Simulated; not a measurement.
The parent structure is TaC in the rock salt structure (space group Fm-3m, No. 225).

```
CELL_PARAMETERS angstrom
      0.00000     2.23115     2.23115
      2.23115     0.00000     2.23115
      2.23115     2.23115     0.00000
ATOMIC_POSITIONS crystal
  C  0.00000 0.00000 0.00000
  Ta 0.50000 0.50000 0.50000
```

Cartesian axes are those of the cell as printed.

The values are results of plane-wave PAW DFT at the r2SCAN level (unnamed code 500 eV), no SOC, not measurements.

For the base:

| Property | Value |
|---|---|
| Shortest interatomic distance | 4.216 bohr |

Modification: uniaxial stress, 5 GPa compression along x, with the cell and atoms free to relax against it.

**Question.** Predict the new energy relative to the base and shortest interatomic distance.

**Answer.** The energy goes up by 1.3 meV/atom; the shortest interatomic distance drops by 0.031 bohr (4.216 bohr → 4.185 bohr).

Without a gap, meshes like the base's 18×18×18 leave anisotropic stresses uncertain by several tenths of a GPa, and small strain energies with them. Load acts through the strain it causes; cell and atoms are relaxed under it. Beyond what the load breaks, stability against distortions was not tested. The final runs are not spin-polarised. An odd electron count without spin: TaC.
